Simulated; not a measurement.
Consider the following.

End structure of W on the (0001) surface of 4H silicon carbide (H on every top atom; a constructed slab, bottom: 1 H on 1 bottom sites), one in a cell of 33 Å², started at the site 'hollow H-H-H over C at depth 7.2 Å':

```
CELL_PARAMETERS angstrom
      6.18818     0.00000     0.00000
     -3.09409     5.35912     0.00000
      0.00000     0.00000    30.00000
ATOMIC_POSITIONS crystal
  C  0.00000 0.00000 0.35699
  C  0.00000 0.50000 0.35699
  C  0.50000 0.00000 0.35699
  C  0.50000 0.50000 0.35699
  Si 0.33333 0.16667 0.37813
  Si 0.33333 0.66667 0.37813
  Si 0.83333 0.16667 0.37813
  Si 0.83333 0.66667 0.37813
  C  0.33333 0.16667 0.44144
  C  0.33333 0.66667 0.44144
  C  0.83333 0.16667 0.44144
  C  0.83333 0.66667 0.44144
  Si 0.00000 0.00000 0.46251
  Si 0.00000 0.50000 0.46251
  Si 0.50000 0.00000 0.46251
  Si 0.50000 0.50000 0.46251
  C  0.00009 0.00005 0.52572
  C  0.00000 0.50000 0.52567
  C  0.49995 0.00005 0.52572
  C  0.49995 0.49991 0.52572
  Si 0.16655 0.33345 0.54689
  Si 0.16655 0.83310 0.54689
  Si 0.66690 0.33345 0.54689
  Si 0.66667 0.83333 0.54697
  C  0.16639 0.33361 0.61052
  C  0.16639 0.83277 0.61052
  C  0.66723 0.33361 0.61052
  C  0.66667 0.83333 0.61043
  Si 0.00094 0.00047 0.63099
  Si 0.00000 0.50000 0.63131
  Si 0.49953 0.00047 0.63099
  Si 0.49953 0.49906 0.63099
  H  0.00000 0.00000 0.32024
  H  0.00000 0.50000 0.32024
  H  0.50000 0.00000 0.32024
  H  0.50000 0.50000 0.32024
  H  0.00052 0.00026 0.68277
  H  0.00000 0.50000 0.68136
  H  0.49974 0.00026 0.68277
  H  0.49974 0.49948 0.68277
  W  0.33333 0.16667 0.72064
```

Set-up: 41 atoms, 10.8 Å thick at the start with caps and adatoms under the adsorbate (thin: gaps and levels are the slab's own); mesh 4x4x1; 0.01 eV smearing; dipole correction on; 20 atoms held, the rest relaxed; held to the start's symmetry, so lower structures may exist; spin-polarised, ending with about 6.0 μB a cell; orders that need a larger cell were not tried, no spin-orbit, no U, no dispersion correction. At the end its nearest neighbours are 3 H at 2.11 Å; the nearest Si, at 3.23 Å, is too far for a W–Si bond. In PBE it is, or lies within 0.03 eV of, the lowest of the starts that converged.

A negative adsorption energy means that the adsorbate is more stable on the surface than in its reference.

### Question
What change of the step from the bottom to the top vacuum level, against the clean slab does PBE give?

### Answer
0.48 eV

### Question
Estimate the adsorption energy against an atom of bcc W that PBE returns for this input.

### Answer
7.82 eV
